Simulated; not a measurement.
Output of an unnamed-code run (abridged):

```
WARN the atoms were moved onto the symmetric positions of the space group found under crystal.symmetry.tolerance 1.0e-5 (fractional …
Pseudopotentials: kind: paw
Pseudopotential: Zr, paw, valence charge 12
Pseudopotential: S, paw, valence charge 6
Crystal: 3 atoms, lattice volume = 187.575 Å³
Basis set: ecut = 420 eV, 3639 PW (Γ)
Bands: 16, of which v1, the nominal top of the filled ones, is band 12 counted from 1 (11 counted from 0)
Symmetry: 12 space group operations
Space group: P-3m1 (ITA 164), of the structure as read, at distance tolerance 5.7e-5 Å
k-points: 16 of 121
PAW frozen core: Zr, regenerated for the run's functional, and the local potential with it
PAW frozen core: S, regenerated for the run's functional, and the local potential with it
Initial density: superposition of atomic densities (neutral atoms: chi_scale 0, normalization atom), corrected by the library's trained network
Initial wavefunctions: pseudopotential atomic-orbital guess
Eigensolver: davidson
Functional: x = slater, c = lda
SCF iter   1: F=—  HF=-5821.126473 eV  |F-HF|=—  |Δ(HF+E_count)|=         —  Δρ=3.93e-3  dr2=4.12e-2  ethr=1.77e-3  ⟨swp⟩=7.2  Hψ=1639  notcnv=0
all-band conjugate gradients solve this SCF's bands
preconditioner: auto → none
SCF iter   2: F=—  HF=-5821.129137 eV  |F-HF|=—  |Δ(HF+E_count)|=   2.66e-3  Δρ=3.07e-3  dr2=5.19e-2  ethr=1.72e-4  ⟨swp⟩=2.0  Hψ=544  notcnv=0
SCF iter   3: F=—  HF=-5821.119858 eV  |F-HF|=—  |Δ(HF+E_count)|=   9.28e-3  Δρ=1.27e-3  dr2=4.34e-3  ethr=1.72e-4  ⟨swp⟩=2.0  Hψ=416  notcnv=0
SCF iter   4: F=—  HF=-5821.119351 eV  |F-HF|=—  |Δ(HF+E_count)|=   5.08e-4  Δρ=3.93e-4  dr2=2.19e-4  ethr=1.81e-5  ⟨swp⟩=2.0  Hψ=338  notcnv=0
SCF iter   5: F=—  HF=-5821.119408 eV  |F-HF|=—  |Δ(HF+E_count)|=   5.72e-5  Δρ=5.40e-5  dr2=3.69e-6  ethr=9.12e-7  ⟨swp⟩=2.0  Hψ=384  notcnv=0
SCF iter   6: F=—  HF=-5821.119442 eV  |F-HF|=—  |Δ(HF+E_count)|=   3.41e-5  Δρ=1.39e-5  dr2=3.53e-7  ethr=1.54e-8  ⟨swp⟩=2.2  Hψ=457  notcnv=0
SCF iter   7: F=-5821.119442 eV  HF=-5821.119442 eV  |F-HF|=1.01e-8  |Δ(HF+E_count)|=   5.53e-8  Δρ=5.99e-6  dr2=5.47e-8  ethr=4.17e-10  ⟨swp⟩=7.3  Hψ=1324  notcnv=0
SCF 1 converged in 7 iterations: F = -5821.119442 eV  dr2 = 5.47e-8
SCF converged after 7 iterations
Free energy (F): -5821.119442 eV
Harris-Foulkes:  -5821.119442 eV  (|F-HF|=1.01e-8)
Internal energy: -5821.117987 eV  (E = F + TS)
E sigma→0 (E₀):  -5821.118714 eV
Entropy (-TS):   -0.001456 eV (-0.485 meV/atom)
Fermi energy:    -1.274827 eV
--- Per-component energies (eV) ---
  E_band       = -372.074189
  E_kinetic    = 549.444692
  E_local      = -8615.950935  (includes V_loc(G=0)·N_el)
  E_nonlocal   = 141.001461
  E_hartree    = 4007.302619
  E_xc         = -354.099268
  E_vxc        = -367.458645  (∫ρ·V_xc dr)
  E_paw        = -3986.175473  (= ΣΔE_a)
  E_vpaw       = -93.715468  (= ΣTr[D̂ρ^β])
  E_aug_tail   = 0.000025  (compensation charges beyond the density's cutoff)
  E_ewald      = 2436.682097
  E_core_change = 0.676796  (= ΣΔE_core)
  E_smearing   = -0.001456  (= −TS)
  E_closure    = -0.000000  (closes the sum)
  Σ components = -5821.119442   (vs F -5821.119442, Δ=0.00e0)
--- Forces (eV/Å), atoms counted from 1 ---
  atom   1  Zr     0.00000000    -0.00000000     0.00000000
  atom   2  S      0.00000000     0.00000000    -0.21463074
  atom   3  S     -0.00000000    -0.00000000     0.21463074
  max |Σ_I F_I| component: 9.25e-18 eV/Å
--- Stress (GPa, compression-positive) ---
        0.184866       0.000000      -0.000000
        0.000000       0.184866      -0.000000
        0.000000      -0.000000      -0.540555
  P = ⅓ Tr σ = -0.0569 GPa (-0.569 kbar)
  The stress holds the Pulay correction. Without it, at fixed plane waves, as pw.x and ABINIT print it: P = -0.0635 GPa
--- Band table (eV; the first three rows and the last of 16) ---
  k-point 0: bands = ["-50.2812", "-28.4388", "-28.2503", "-28.2503", "-14.2772", "-13.0642", "-5.7206", "-4.3105", "-4.3105", "-2.7493", "-1.6197", "-1.6197", "-0.0724", "-0.0724", "0.7053", "3.5872"]
  k-point 1: bands = ["-50.2790", "-28.4325", "-28.2789", "-28.2564", "-14.1819", "-13.0748", "-5.6014", "-4.5468", "-4.2567", "-2.5062", "-2.2374", "-1.8916", "-0.0045", "0.2537", "0.8474", "3.1463"]
  k-point 2: bands = ["-50.2731", "-28.4158", "-28.3543", "-28.2726", "-13.9215", "-13.1001", "-5.2920", "-4.8895", "-4.1372", "-3.3685", "-2.3197", "-2.2251", "-0.1638", "0.8258", "1.1980", "2.7785"]
  k-point 15: bands = ["-50.2503", "-28.5215", "-28.4523", "-28.3495", "-13.0530", "-12.9081", "-5.4004", "-5.1138", "-4.6514", "-3.7248", "-3.7149", "-3.2787", "0.6511", "1.4594", "1.5978", "3.4760"]
```

The structure:

```
CELL_PARAMETERS angstrom
      3.57497     0.00000     0.00000
     -1.78748     3.09601     0.00000
      0.00000     0.00000    16.94733
ATOMIC_POSITIONS crystal
  Zr 0.00000 0.00000 0.50000
  S  0.33333 0.66667 0.58696
  S  0.66667 0.33333 0.41304
```

Problem. Reconstruct the input of this run.

Solution. Other spellings and defaults could give the same log, and not every line can be read from it. The input that was run (DFT, LDA (PW92), plane waves, default PAW files made with PBE):

Unnamed-code input:
```yaml
# ZrS2
crystal:
  lattice:
    - [3.57496600, 0.00000000, 0.00000000]
    - [-1.78748400, 3.09601200, 0.00000000]
    - [0.00000000, 0.00000000, 16.94733200]
  atoms:
    - { symbol: Zr, position: [0.00000000, 0.00000000, 0.50000000] }
    - { symbol: S, position: [0.33333300, 0.66666700, 0.58695600] }
    - { symbol: S, position: [0.66666700, 0.33333300, 0.41304400] }
basis:
  ecutwfc: 420.0
kpoints:
  mp_grid:
    grid: [11, 11, 1]
hamiltonian:
  xc: lda
  pseudopotentials:
    kind: paw
scf:
  occupations:
    method: fermi_dirac
    width: 0.1
output:
  forces: true
  eigenvalues: true
  stress: true
```

The starting cell was generated: these elements placed on a structure prototype, without a prior relaxation; it need not be a known phase or ordering of this composition. Its lattice was rescaled in the plane by a random factor within 2.5 % of one.

The unnamed code is a first-principles code.
